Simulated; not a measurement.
End structure of Co on the 1x1 (110) surface of bcc Mo, one in a 2x2 cell, started at the site 'bridge Mo-Mo (span 3.2 Å)':

```xyz
17
Lattice="5.4747 0.0000 0.0000 -1.8249 5.1616 0.0000 0.0000 0.0000 26.0000" Properties=species:S:1:pos:R:3 pbc="T T T"
Mo     0.9124     1.2904     9.7315
Mo     0.0000     3.8712     9.7315
Mo     3.6498     1.2904     9.7315
Mo     2.7373     3.8712     9.7315
Mo     0.0000     0.0000    11.8730
Mo    -0.9124     2.5808    11.8730
Mo     2.7373     0.0000    11.8730
Mo     1.8249     2.5808    11.8730
Mo     0.9124     1.2904    14.1325
Mo     0.0000     3.8712    14.1359
Mo     3.6498     1.2904    14.1359
Mo     2.7373     3.8712    14.0718
Mo    -0.0332    -0.0470    16.3055
Mo    -0.9109     2.5797    16.3230
Mo     2.7358     0.0011    16.3230
Mo     1.8581     2.6278    16.3055
Co     0.9124     1.2904    17.9541
```

Model: 17-atom slab, 6.5 Å thick at the start under the adsorbate (thin: gaps and levels are the slab's own), 6x6x1 mesh, Fermi-Dirac 0.1 eV, dipole correction, 8 atoms held, the rest relaxed; held to the start's symmetry, so lower structures may exist; spin-polarised, no spin-orbit, no U, no dispersion correction. At the end it is bonded to 4 Mo. In PBE it is, or lies within 0.03 eV of, the lowest of the starts that converged.

A negative adsorption energy means that the adsorbate is more stable on the surface than in its reference.

Problem. Give the adsorption energy against an atom of hcp Co, ferromagnetic at the level PBE.

Solution. 0.45 eV

Problem. What is the computed work function of the top face (PBE)?

Solution. 4.01 eV

Problem. What change of the work function does PBE give?

Solution. -0.58 eV

Problem. Estimate the change of the step from the bottom to the top vacuum level, against the clean slab that PBE returns for this input.

Solution. -0.53 eV
